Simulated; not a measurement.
For Ta (Im-3m), PBEsol, DFPT electron-phonon coupling, linearised Boltzmann equation gives a transport coupling λ_tr = 0.897 and a Drude plasma energy ħω_p = 9.04 eV.

Estimate the resistivity at 300 K from the high-temperature formula ρ = 2π λ_tr k_B T / (ħ ε₀ ω_p²), and say how the full Boltzmann solution compares.

The scattering rate is 1/τ = 2π λ_tr k_B T/ħ = 2.21e14 s⁻¹ and ω_p = 1.37e16 s⁻¹, so ρ ≈ 13.3 μΩ·cm. The Boltzmann solution gives 12.6 μΩ·cm, 0.95 times the estimate.

A metal at this level (no band gap). Only scattering by harmonic phonons is included (no impurities, grain boundaries, electron-electron scattering or thermal expansion). Spin-orbit coupling is left out, which matters with elements this heavy. The self-energy correction of the phonons between q points moved λ by 2 %. The run warned that the eigensolver left some states short of its tolerance. Halving the electron mesh (36x36x36) moves the resistivity by up to 2 % at 300 K, the coupling by up to 2 %. Smearing 0.20 eV; phonons on a 6x6x6 q mesh, which this run doesn't test.
